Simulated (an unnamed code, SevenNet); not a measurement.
For ZrGe (Pnma, No. 62, 8 atoms in the cell; start mp-1025513), the machine-learned potential SevenNet-0 (trained on PBE and PBE+U data) gives:

* **equilibrium volume per atom**: 19.23 Å³/atom
* **formation enthalpy**: -0.822 eV/atom

Question: What does r²SCAN+rVV10 in the unnamed code (plane waves, PAW) give for the same quantities?

Answer: 
- equilibrium volume per atom: 18.65 Å³/atom (falls by 3.0 %)
- formation enthalpy: -0.914 eV/atom (moves by -0.092 eV/atom)

Changes are worked out from the printed values.

Unless a cell is named, each level is at its own relaxed cell (SevenNet-0 19.23, r²SCAN+rVV10 18.65 Å³/atom).

Caveats: the relaxation could not lower the start's symmetry, so the cell can be a saddle point above a distorted one (SevenNet-0, r²SCAN+rVV10). The unnamed code's density-functional and Hartree–Fock values are scalar-relativistic unless marked +SOC, with PAW data made under PBE.

A start named mp-… is a Materials Project structure, which need not be a measured phase.

The unnamed code is a program for electronic structure.
